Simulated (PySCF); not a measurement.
PySCF 2.14.0, PBE0/def2-svpd: Al(Me)2(OH) ([CH3][Al]([CH3])[OH]), 11 atoms. The geometry is a generated start, not checked to be a minimum at this level.

```
Item                                          Result
-------------------------------  -------------------
task                             energy and gradient
method                                          pbe0
basis                                      def2-svpd
mol.max_memory                               7000 MB
mf.init_guess                        minao (default)
mf.DIIS                              CDIIS (default)
mf.diis_space                            8 (default)
mf.conv_tol                          1e-09 (default)
mf.grids.level                           3 (default)
basis functions (reference run)                  143
grid points (reference run)                   130160
```

```xyz
11

Al     0.3043    -0.0785     0.2201
C     -1.1915    -1.4052     0.1935
H     -0.8943    -2.3343    -0.2995
H     -2.0837    -1.0401    -0.3193
H     -1.4890    -1.6822     1.2092
C      0.3288     1.6323    -0.8130
H      1.1744     1.6652    -1.5046
H      0.4491     2.4895    -0.1454
H     -0.5752     1.8024    -1.3983
O      1.6150    -0.4137     1.1602
H      2.3621    -0.6355     1.6971
```

The reference run uses exact four-centre integrals. One run each, on a shared machine, so no times are given.

Settings tried, all else as in the reference:
- density fitting of J alone, exact K
- density fitting, auxbasis = autoaux
- density fitting, auxbasis = def2-universal-jfit
- density fitting

Problem. Sort the settings: which keep to the reference within 1.0 meV/atom in energy, 10 meV/Å in forces (largest component), and which don't?

Solution. Within it: density fitting, auxbasis = autoaux; density fitting; density fitting of J alone, exact K. Outside: density fitting, auxbasis = def2-universal-jfit.

| setting | energy against the reference | difference in forces (largest component) |
|---|---|---|
| density fitting, auxbasis = autoaux | +0.0027 meV/atom | 0.67 meV/Å |
| density fitting | −0.12 meV/atom | 0.78 meV/Å |
| density fitting of J alone, exact K | −0.22 meV/atom | 0.83 meV/Å |
| density fitting, auxbasis = def2-universal-jfit | +640 meV/atom | 420 meV/Å |

Total energies are compared; such shifts often cancel in part in energy differences. def2-universal-jfit is made for Coulomb alone and misses functions that exchange needs. Also tried and not ranked: density fitting, auxbasis = def2-universal-jkfit (same energy as a listed run); COSX exchange (sgx_fit, pjs) with fitted J, mf.with_df.grids_level_i = 1, mf.with_df.grids_level_f = 1 (gradient came out as NaN); COSX exchange (sgx_fit, pjs) with fitted J, mf.with_df.grids_level_i = 1, mf.with_df.grids_level_f = 2 (default) (gradient came out as NaN); COSX exchange (sgx_fit, pjs) with fitted J, mf.with_df.grids_level_i = 1, mf.with_df.grids_level_f = 3 (gradient came out as NaN); COSX exchange (sgx_fit, pjs) with fitted J, mf.with_df.grids_level_i = 1, mf.with_df.grids_level_f = 4 (gradient came out as NaN). The tolerance is a choice made for this comparison.
